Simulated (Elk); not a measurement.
## Worked example: self-consistent single point of AlAs (F-43m, 2 atoms in the cell) in Elk

Level of theory: PBEsol, all-electron FP-LAPW, Elk's shipped species files, APW+lo basis with extra local orbitals run with Elk 10.2.4.

Input:

```
tasks
  0

xctype
  22

rgkmax
  7.5

gmaxvr
  14.0

nxlo
  2

lorbcnd
  .true.

rmtscf
  0.93

lmaxi
  3

stype
  0

swidth
  0.0001

maxscl
  100

avec
    0.0000000000    5.2679309361    5.2679309361
    5.2679309361    0.0000000000    5.2679309361
    5.2679309361    5.2679309361    0.0000000000

sppath
  'species/'

atoms
  2
  'Al.in'
  1
  0.0000000000  0.0000000000  0.0000000000    0.0 0.0 0.0
  'As.in'
  1
  0.7500000000  0.7500000000  0.7500000000    0.0 0.0 0.0

ngridk
  6 6 6

vkloff
  0.5 0.5 0.5
```

Output, abridged:

```
│ Elk code version 10.2.4 │

All units are atomic (Hartree, Bohr, etc.)

│ Ground-state run starting from atomic densities │

Lattice vectors :
   0.000000000       5.267930936       5.267930936
   5.267930936       0.000000000       5.267930936
   5.267930936       5.267930936       0.000000000

Unit cell volume      :    292.3817179
Brillouin zone volume :   0.8483779875

Muffin-tin inner radius fraction :   0.1000000000E-01

Nuclei treated as point charges

Species :    1 (Al)
 parameters loaded from : Al.in
 name : aluminium
 nuclear charge    :   -13.00000000
 electronic charge :    13.00000000
 atomic mass :    49184.33492
 muffin-tin radius :    2.046000000
 number of radial points in muffin-tin :    397
 atomic positions (lattice), magnetic fields (Cartesian) :
   1 :   0.00000000  0.00000000  0.00000000    0.00000000  0.00000000  0.00000000

Species :    2 (As)
 parameters loaded from : As.in
 name : arsenic
 nuclear charge    :   -33.00000000
 electronic charge :    33.00000000
 atomic mass :    136573.7219
 muffin-tin radius :    2.232000000
 number of radial points in muffin-tin :    497
 atomic positions (lattice), magnetic fields (Cartesian) :
   1 :   0.75000000  0.75000000  0.75000000    0.00000000  0.00000000  0.00000000

Total number of atoms per unit cell :    2

Spin treatment :
 spin-unpolarised

Number of Bravais lattice symmetries :   48
Number of crystal symmetries         :   24
Crystal has no inversion symmetry
Complex Hermitian eigensolver will be used

k-point grid :      6     6     6
k-point offset :   0.5000000000      0.5000000000      0.5000000000
k-point set is reduced with full crystal symmetry group
Total number of k-points :       56

Muffin-tin radius times maximum |G+k| :    7.500000000
 using average radius
Maximum |G+k| for APW functions       :    3.506311360
Maximum (1/2)|G+k|²                   :    6.147109678
Maximum |G| for potential and density :    14.00000000
 potential will be trimmed for |G| > 2 gkmax
Constant for pseudocharge density :    8
Radial integration step length :    4

G-vector grid sizes :     35    35    35
Number of G-vectors :    13539

Maximum angular momentum used for
 APW functions                      :    8
 outer part of muffin-tin           :    6
 inner part of muffin-tin           :    3

Total nuclear charge    :   -46.00000000
Total core charge       :    22.00000000
Total valence charge    :    24.00000000
Total excess charge     :    0.000000000
Total electronic charge :    46.00000000

Effective Wigner radius, rₛ :    1.149126723

Number of empty states         :    8
Total number of valence states :   20
Total number of core states    :   22

Conduction state local-orbitals added automatically
Total number of local-orbitals :  148

Exchange-correlation functional :     22     0     0
 PBEsol, Phys. Rev. Lett. 100, 136406 (2008)
 gradient requirement :    1
 generalised gradient approximation (GGA)

Smearing type :    0
 Gaussian
Smearing width :   0.1000000000E-03
Effective electronic temperature (K) :    31.57750248

Mixing type :    3
 Broyden mixing, J. Phys. A: Math. Gen. 17, L317 (1984)

Kohn-Sham potential initialised from atomic data

│ Self-consistent loop started │
│ Loop number : 1 │
 total energy                :     -2506.82817487
│ Loop number : 2 │
 total energy                :     -2506.76386921
RMS change in Kohn-Sham potential (target) :   0.4474191765     (  0.1000000000E-05)
Absolute change in total energy (target)   :   0.6430566098E-01 (  0.1000000000E-03)
│ Loop number : 3 │
 total energy                :     -2504.97771870
RMS change in Kohn-Sham potential (target) :   0.2822241451     (  0.1000000000E-05)
Absolute change in total energy (target)   :    1.802226926     (  0.1000000000E-03)
│ Loop number : 4 │
 total energy                :     -2503.08630602
RMS change in Kohn-Sham potential (target) :   0.1086359951     (  0.1000000000E-05)
Absolute change in total energy (target)   :    2.341969408     (  0.1000000000E-03)
│ Loop number : 5 │
 total energy                :     -2502.24886600
RMS change in Kohn-Sham potential (target) :   0.3030249648E-01 (  0.1000000000E-05)
Absolute change in total energy (target)   :    1.422932379     (  0.1000000000E-03)
│ Loop number : 6 │
 total energy                :     -2502.00793030
RMS change in Kohn-Sham potential (target) :   0.6638891184E-02 (  0.1000000000E-05)
Absolute change in total energy (target)   :   0.5966687934     (  0.1000000000E-03)
│ Loop number : 7 │
 total energy                :     -2501.94738917
RMS change in Kohn-Sham potential (target) :   0.5300394985E-03 (  0.1000000000E-05)
Absolute change in total energy (target)   :   0.2097083234     (  0.1000000000E-03)
│ Loop number : 8 │
 total energy                :     -2501.95275462
RMS change in Kohn-Sham potential (target) :   0.2352095750E-03 (  0.1000000000E-05)
Absolute change in total energy (target)   :   0.4706163644E-01 (  0.1000000000E-03)
│ Loop number : 9 │
 total energy                :     -2501.95651081
RMS change in Kohn-Sham potential (target) :   0.1653606903E-04 (  0.1000000000E-05)
Absolute change in total energy (target)   :   0.8009219157E-02 (  0.1000000000E-03)
│ Loop number : 10 │
 total energy                :     -2501.95609755
RMS change in Kohn-Sham potential (target) :   0.8672517288E-05 (  0.1000000000E-05)
Absolute change in total energy (target)   :   0.2415559838E-02 (  0.1000000000E-03)
│ Loop number : 11 │
 total energy                :     -2501.95576946
RMS change in Kohn-Sham potential (target) :   0.3275521303E-05 (  0.1000000000E-05)
Absolute change in total energy (target)   :   0.9319836190E-03 (  0.1000000000E-03)
│ Loop number : 12 │
 total energy                :     -2501.95567976
RMS change in Kohn-Sham potential (target) :   0.7778158348E-06 (  0.1000000000E-05)
Absolute change in total energy (target)   :   0.3226933281E-03 (  0.1000000000E-03)
│ Loop number : 13 │
 total energy                :     -2501.95565151
RMS change in Kohn-Sham potential (target) :   0.2047115776E-06 (  0.1000000000E-05)
Absolute change in total energy (target)   :   0.1089256502E-03 (  0.1000000000E-03)
│ Loop number : 14 │
 total energy                :     -2501.95564497
RMS change in Kohn-Sham potential (target) :   0.6844329004E-07 (  0.1000000000E-05)
Absolute change in total energy (target)   :   0.3377082749E-04 (  0.1000000000E-03)
Convergence targets achieved

│ Loop number : 15 │

Energies :
 Fermi                       :     0.173502765292
 sum of eigenvalues          :     -1434.18682949
 electron kinetic            :      2552.88296130
 core electron kinetic       :      2308.45783061
 Coulomb                     :     -4954.34563714
 Coulomb potential           :     -3855.43784303
 nuclear-nuclear             :     -267.044644359
 electron-nuclear            :     -5519.16414253
 Hartree                     :      831.863149751
 Madelung                    :     -3026.62671562
 xc potential                :     -131.631947761
 exchange                    :     -98.0955344582
 correlation                 :     -2.39743642079
 total energy                :     -2501.95564672

Density of states at Fermi energy :   0.8503671097E-05
 (states/Hartree/unit cell)

Estimated indirect band gap :   0.5846291402E-01
 from k-point     56 to k-point     40
Estimated direct band gap   :   0.1065462578
 at k-point     56

Charges :
 core                        :    22.00000000
 valence                     :    24.00000000
 interstitial                :    3.803517878
 muffin-tins (core leakage)
  species :    1 (Al)
   atom    1                 :    10.98646759     (  0.1088636508E-02)
  species :    2 (As)
   atom    1                 :    31.21001453     (  0.4069807618E-03)
 total in muffin-tins        :    42.19648212
 total calculated charge     :    45.98392689
 total charge                :    46.00000000
 error                       :   0.1607311372E-01

│ Self-consistent loop stopped │
```

The run converged in 15 iterations. The count includes the last loop, which Elk runs after its targets are met.

The starting cell comes from a database of computed structures (which also holds hypothetical and non-ambient phases and stackings), without a prior relaxation at this level. Its lattice was rescaled by a random factor within 2.5 % of one. Values depend on the basis (sphere radii, cutoffs, local orbitals), which need not be converged. Another mesh or the band path of this cell gives a smaller gap, so this value is not converged in the mesh.
